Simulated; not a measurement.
MgI2 on MgI2 on MgI2 (MgI2 octahedral (1T); facing atoms over hollows or bridges), space group P3m1.

The geometry comes from a PBE+D3(BJ) relaxation.

```yaml
crystal:
  lattice:
    - [4.13330, 0.00000, 0.00000]
    - [-2.06665, 3.57955, 0.00000]
    - [0.00000, 0.00000, 34.40000]
  atoms:
    - { symbol: I, position: [0.66667, 0.33333, 0.25225] }
    - { symbol: Mg, position: [0.00000, 0.00000, 0.30109] }
    - { symbol: I, position: [0.33333, 0.66667, 0.34982] }
    - { symbol: I, position: [0.00000, 0.00000, 0.45133] }
    - { symbol: Mg, position: [0.66667, 0.33333, 0.50000] }
    - { symbol: I, position: [0.33333, 0.66667, 0.54870] }
    - { symbol: I, position: [0.66667, 0.33333, 0.65018] }
    - { symbol: Mg, position: [0.00000, 0.00000, 0.69889] }
    - { symbol: I, position: [0.33333, 0.66667, 0.74774] }
```

Calculation: PBE+D3(BJ) with spin-orbit coupling (plane waves to 420 eV, PAW). PBE gaps are too small against experiment. Its k-point mesh 9×9×1, Fermi–Dirac width 0.01 eV. A dipole correction is on.

### Question
List the levels next to the gap at Γ, from the top of the valence band (the table ends after a fixed count of bands, which can cut a degenerate set).

### Answer
```json
[
 {"band": "v8", "E − E_v (eV)": "-0.124"},
 {"band": "v7", "E − E_v (eV)": "-0.124"},
 {"band": "v6", "E − E_v (eV)": "-0.086"},
 {"band": "v5", "E − E_v (eV)": "-0.086"},
 {"band": "v4", "E − E_v (eV)": "-0.031"},
 {"band": "v3", "E − E_v (eV)": "-0.031"},
 {"band": "v2", "E − E_v (eV)": "0.000"},
 {"band": "v1", "E − E_v (eV)": "0.000"},
 {"band": "c1", "E − E_v (eV)": "3.539"},
 {"band": "c2", "E − E_v (eV)": "3.539"},
 {"band": "c3", "E − E_v (eV)": "3.851"},
 {"band": "c4", "E − E_v (eV)": "3.851"},
 {"band": "c5", "E − E_v (eV)": "4.243"},
 {"band": "c6", "E − E_v (eV)": "4.243"},
 {"band": "c7", "E − E_v (eV)": "4.508"},
 {"band": "c8", "E − E_v (eV)": "4.508"}
]
```
